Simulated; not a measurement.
# wurtzite ZnS (P6_3mc): a fit under hydrostatic pressure (both signs)

Cell and atoms relaxed with PBEsol to each stress σ (compression positive); gaps by r2SCAN with spin-orbit coupling, rigid bands (plane waves, PAW). Unloaded cell: a = b = 3.7821 Å, c = 6.2078 Å, α = β = 90.00°, γ = 120.00°.

| σ (GPa) | ln(V/V₀) (%) | gap (eV) |
|---|---|---|
| 0 | 0 | 2.848 |
| -3.00 | 4.19 | 2.655 |
| -1.00 | 1.30 | 2.789 |
| 1.00 | -1.25 | 2.909 |
| 2.00 | -2.42 | 2.962 |
| 4.00 | -4.61 | 3.066 |
| 6.00 | -6.61 | 3.159 |

Task: Fit E_g = 2.848 eV + aσ + bσ² and ε = cσ + dσ² to the loaded rows by least squares.

Result: a = 0.0601 eV/GPa, b = -0.00137 eV/GPa²; c = -1.29 %/GPa, d = 0.0322 %/GPa².

Task: One run was withheld, at σ = -2.00 GPa. Predict its gap and its ln(V/V₀), then set them beside the run.

Result: E_g = 2.848 + (0.0601)(-2.00) + (-0.00137)(-2.00)² = 2.722 eV and ε = (-1.29)(-2.00) + (0.0322)(-2.00)² = 2.71 %. The run gave 2.723 eV and 2.70 %, misses of 0.001 eV and 0.01 percentage points.

Gaps are resolved to about 0.01 eV; third decimals are kept for the arithmetic. Every relaxation keeps the wurtzite phase (space group P6_3mc under this load), so a transition, a distortion that breaks the symmetry or fracture can't show.

ZnS (P6_3mc) is not the form stable at room temperature and pressure; it is a metastable, high-pressure, high- or low-temperature or hypothetical form.
